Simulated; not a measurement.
We consider antifluorite Li2Se, described by PBE-D3(BJ) (PAW).

Run with plane-wave cutoff 500 eV, 10×10×10 k mesh, gaussian smearing 0.02 eV, scalar-relativistic PAW data made under PBE.

Cell (relaxed at this level):

```
CELL_PARAMETERS angstrom
      0.00000     2.92858     2.92858
      2.92858     0.00000     2.92858
      2.92858     2.92858     0.00000
ATOMIC_POSITIONS crystal
  Li 0.25000 0.25000 0.25000
  Li 0.75000 0.75000 0.75000
  Se 0.00000 0.00000 0.00000
```

Problem. What does this level give for the band gap?

Solution. 
* **band gap**: 2.91 eV (on the SCF k mesh)

Spin–orbit coupling is not included.

It cost about 8 core-seconds (a rough figure) of CPU time.

The program is an electronic-structure code.
